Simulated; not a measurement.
Cell and atoms of molten In₁₂Sn₆Zn₆O₃₆: The frame is taken from the liquid, at a set temperature of 2100 K (mean kinetic temperature of the stretch 2108 K), run with the CHGNet potential and a short-range wall. O atoms were pushed apart under 1.9 Å during the dynamics, to hinder bonds among them. The volume is set by the preparation, not predicted. It is a model cell: composition and starting density were chosen by hand, and all elements were melted together. Levels lie close to the Fermi energy in this frame, and no moments were tried. The stretch lasted under a few ps.

```yaml
crystal:
  lattice:
    - [9.30329, 0.00000, 0.00000]
    - [0.00000, 9.30329, 0.00000]
    - [0.00000, 0.00000, 9.30329]
  atoms:
    - { symbol: In, position: [0.25968, 0.96288, 0.86370] }
    - { symbol: In, position: [0.99494, 0.23060, 0.04360] }
    - { symbol: In, position: [0.06758, 0.47889, 0.64969] }
    - { symbol: In, position: [0.07212, 0.59462, 0.00062] }
    - { symbol: In, position: [0.65948, 0.19681, 0.12826] }
    - { symbol: In, position: [0.09300, 0.85369, 0.23687] }
    - { symbol: In, position: [0.35211, 0.33020, 0.01365] }
    - { symbol: In, position: [0.17139, 0.37966, 0.32999] }
    - { symbol: In, position: [0.74753, 0.56611, 0.89972] }
    - { symbol: In, position: [0.15675, 0.12909, 0.58083] }
    - { symbol: In, position: [0.94296, 0.84032, 0.59142] }
    - { symbol: In, position: [0.77613, 0.12051, 0.41553] }
    - { symbol: Sn, position: [0.84089, 0.91886, 0.00096] }
    - { symbol: Sn, position: [0.39293, 0.69167, 0.16130] }
    - { symbol: Sn, position: [0.77001, 0.22286, 0.74010] }
    - { symbol: Sn, position: [0.39761, 0.01892, 0.32993] }
    - { symbol: Sn, position: [0.60368, 0.87203, 0.67296] }
    - { symbol: Sn, position: [0.43537, 0.54765, 0.77005] }
    - { symbol: Zn, position: [0.80376, 0.44451, 0.26115] }
    - { symbol: Zn, position: [0.48577, 0.33376, 0.45566] }
    - { symbol: Zn, position: [0.47467, 0.17063, 0.73002] }
    - { symbol: Zn, position: [0.70301, 0.52091, 0.54072] }
    - { symbol: Zn, position: [0.66181, 0.79202, 0.34997] }
    - { symbol: Zn, position: [0.25589, 0.78445, 0.59590] }
    - { symbol: O, position: [0.20943, 0.55276, 0.81915] }
    - { symbol: O, position: [0.98529, 0.96102, 0.41010] }
    - { symbol: O, position: [0.47455, 0.39315, 0.63385] }
    - { symbol: O, position: [0.65877, 0.20922, 0.57017] }
    - { symbol: O, position: [0.60691, 0.69741, 0.83588] }
    - { symbol: O, position: [0.10332, 0.02384, 0.02202] }
    - { symbol: O, position: [0.69620, 0.96931, 0.20293] }
    - { symbol: O, position: [0.05063, 0.67027, 0.51808] }
    - { symbol: O, position: [0.71776, 0.73084, 0.55912] }
    - { symbol: O, position: [0.04767, 0.54595, 0.20488] }
    - { symbol: O, position: [0.50593, 0.22372, 0.26644] }
    - { symbol: O, position: [0.59033, 0.97943, 0.45321] }
    - { symbol: O, position: [0.14872, 0.93831, 0.66851] }
    - { symbol: O, position: [0.18019, 0.30189, 0.10771] }
    - { symbol: O, position: [0.99783, 0.23773, 0.69733] }
    - { symbol: O, position: [0.78641, 0.00285, 0.72950] }
    - { symbol: O, position: [0.91666, 0.75657, 0.83936] }
    - { symbol: O, position: [0.27518, 0.20560, 0.85755] }
    - { symbol: O, position: [0.61450, 0.26362, 0.90258] }
    - { symbol: O, position: [0.59545, 0.66233, 0.20778] }
    - { symbol: O, position: [0.83558, 0.40123, 0.02346] }
    - { symbol: O, position: [0.47375, 0.97058, 0.80408] }
    - { symbol: O, position: [0.24125, 0.73622, 0.02681] }
    - { symbol: O, position: [0.46810, 0.69979, 0.58358] }
    - { symbol: O, position: [0.46739, 0.53731, 0.98603] }
    - { symbol: O, position: [0.81271, 0.12336, 0.96849] }
    - { symbol: O, position: [0.90125, 0.25267, 0.27222] }
    - { symbol: O, position: [0.28701, 0.84411, 0.38245] }
    - { symbol: O, position: [0.92452, 0.77374, 0.14554] }
    - { symbol: O, position: [0.66049, 0.41557, 0.38168] }
    - { symbol: O, position: [0.81784, 0.45865, 0.70690] }
    - { symbol: O, position: [0.41921, 0.91938, 0.13591] }
    - { symbol: O, position: [0.37864, 0.13916, 0.54441] }
    - { symbol: O, position: [0.33896, 0.53291, 0.28927] }
    - { symbol: O, position: [0.22203, 0.41611, 0.53906] }
    - { symbol: O, position: [0.18705, 0.16341, 0.36642] }
```

The numbers are results of PBE, scalar-relativistic without spin-orbit coupling (plane waves to 420 eV, PAW), not measurements. Sampling: the zone centre alone; Fermi-Dirac width 0.1 eV; no spin polarisation. One k-point is coarse where levels lie close to the Fermi energy, as here: forces can move by some tenths of an eV/Å on a denser mesh.

Question: What static pressure (without the ions' kinetic part) does the frame have on this sampling and cutoff?

Answer: 6.48 GPa

Question: Give the DFT forces beside those of the CHGNet potential, and the mean absolute difference of the components.

Answer: 
```tsv
atom	Fx	Fy	Fz	Fx CHGNet	Fy CHGNet	Fz CHGNet
In1	-0.68	0.69	3.29	-0.54	0.58	3.13
In2	-0.14	-0.76	0.06	0.04	-0.24	0.14
In3	-3.53	1.11	2.26	-3.48	0.82	1.90
In4	-0.53	0.86	-1.25	-0.45	0.67	-0.96
In5	1.48	-0.51	-2.62	0.99	-0.35	-1.85
In6	2.09	1.17	1.45	2.18	1.03	1.42
In7	4.60	1.44	-1.33	4.44	1.51	-1.10
In8	-0.38	1.86	-1.73	-0.48	1.64	-1.50
In9	2.39	-1.52	1.13	2.22	-1.36	1.34
In10	-0.33	3.05	-0.82	-0.21	3.24	-1.14
In11	-1.63	-0.33	1.62	-1.64	-0.38	1.51
In12	1.96	-1.76	-1.97	1.80	-1.47	-2.01
Sn13	1.14	-2.79	0.22	1.05	-2.77	0.42
Sn14	1.58	0.03	0.48	1.38	0.12	0.70
Sn15	3.07	1.55	3.01	2.81	1.43	2.65
Sn16	0.64	2.16	0.70	0.44	2.53	0.77
Sn17	-0.25	-1.50	-0.70	-0.25	-1.29	-0.73
Sn18	-0.88	2.15	-1.14	-0.87	2.05	-1.30
Zn19	2.40	0.86	-2.40	2.36	0.98	-2.37
Zn20	-0.90	-1.01	-2.66	-0.89	-1.23	-2.79
Zn21	-1.07	1.38	0.47	-1.19	1.44	0.31
Zn22	0.12	0.82	1.18	0.04	0.61	0.77
Zn23	-0.03	0.38	-0.39	-0.35	0.31	-0.61
Zn24	1.27	-2.09	-2.38	1.03	-2.05	-2.33
O25	-0.17	-0.53	-0.64	0.24	-0.54	-0.79
O26	-1.55	1.22	0.49	-1.41	0.97	0.37
O27	0.77	0.99	3.87	0.82	1.34	4.38
O28	-0.68	0.59	-0.27	-0.64	0.64	0.13
O29	-1.92	2.43	-1.38	-1.98	2.49	-1.50
O30	-1.47	-1.41	0.54	-1.89	-1.71	0.45
O31	1.44	0.77	-1.28	1.84	1.04	-1.45
O32	1.10	-0.96	0.65	0.99	-0.65	0.71
O33	2.87	0.37	-1.69	2.94	0.46	-1.34
O34	-0.65	-1.00	2.22	-0.95	-0.93	2.05
O35	-2.86	-0.65	0.78	-2.50	-0.95	0.60
O36	-0.24	-1.87	0.28	0.00	-2.09	0.33
O37	-0.30	-1.89	1.78	-0.35	-1.83	1.73
O38	-1.98	0.96	2.88	-1.71	0.81	2.77
O39	-0.96	0.39	0.08	-0.91	0.38	0.13
O40	-0.26	-2.01	-0.87	-0.11	-2.02	-0.56
O41	-0.31	-0.25	1.37	-0.28	0.20	1.38
O42	0.79	-1.49	-1.99	0.98	-1.37	-1.95
O43	-1.88	0.40	-1.14	-1.89	0.14	-1.49
O44	1.59	0.30	0.50	1.83	0.46	0.52
O45	0.10	1.32	0.67	0.21	1.07	0.92
O46	-0.29	0.36	0.29	-0.23	0.23	0.31
O47	-1.39	1.67	-0.54	-1.54	1.67	-0.62
O48	-2.99	0.55	2.12	-2.87	0.37	2.11
O49	-0.82	-2.15	0.38	-0.97	-2.46	0.17
O50	0.84	0.34	0.19	0.81	0.01	-0.12
O51	-0.73	-0.40	-0.24	-0.95	-0.51	-0.29
O52	-1.17	-0.65	-0.57	-1.00	-0.50	-0.48
O53	-2.00	-0.41	-1.76	-1.80	-0.22	-2.01
O54	-0.12	0.57	0.32	-0.13	0.56	0.41
O55	0.04	-0.46	0.06	0.16	-0.44	-0.15
O56	-0.22	0.49	0.28	-0.38	0.51	0.34
O57	0.29	-0.65	-0.59	0.47	-0.83	-0.47
O58	-0.08	-0.86	-0.11	-0.12	-0.92	0.05
O59	2.06	-1.92	-1.85	2.03	-1.74	-1.47
O60	0.74	-1.42	-1.35	0.87	-1.44	-1.56
```
(forces in eV/Å)
Mean absolute difference 0.162 eV/Å against an r.m.s. DFT component of 1.45 eV/Å.
